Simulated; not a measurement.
**Response to strain in K**

Consider K in the bcc (W type) structure (space group Im-3m, No. 229; a = 5.288 Å; relaxed with 0.1 eV smearing). Axes: x, y, z lie along the cube axes.

Strains are applied to the cell and any free atomic positions relax; under biaxial strain the out-of-plane vector relaxes too.

Method: plane-wave PAW DFT at the PBE level (unnamed code 420 eV), scalar-relativistic without spin-orbit coupling.

Candidates:
(a) biaxial strain +1.50 %, plane normal [001], relaxed out of plane
(b) biaxial strain +0.50 %, plane normal [001], relaxed out of plane
(c) biaxial strain −1.00 %, plane normal [001], relaxed out of plane

Question: Order them by out-of-plane strain, highest first.

Answer: (c) biaxial strain −1.00 %, plane normal [001], relaxed out of plane (+1.79 %), (b) biaxial strain +0.50 %, plane normal [001], relaxed out of plane (-0.83 %), (a) biaxial strain +1.50 %, plane normal [001], relaxed out of plane (-2.32 %)

Whether these cells are dynamically stable was not tested.
